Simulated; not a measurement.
The reference is Pd in the fcc (Cu type) structure (space group Fm-3m, No. 225; a = 3.945 Å; relaxed with 0.1 eV smearing). Axes: x, y, z lie along the cube axes.

The values are results of PBE, no spin-orbit coupling, not measurements.

It is then changed as follows: tensile biaxial strain of 1.67 % in the plane normal to [111], as in epitaxy on a mismatched substrate; the out-of-plane cell vector and the atoms relax.

### Question
How does this affect the energy relative to the base?

### Answer
The energy goes up by 6.8 meV/atom.

### Question
Predict the new in-plane stress.

### Answer
The mean in-plane stress (compression positive) comes out as -4.1 GPa.

### Question
Predict the new ratio −ε⊥/ε∥.

### Answer
The ratio −ε⊥/ε∥ is 0.88.

Stability against distortions was not tested. The final runs are not spin-polarised. Pd lies near a magnetic instability that expansion can trigger; it was not tested.
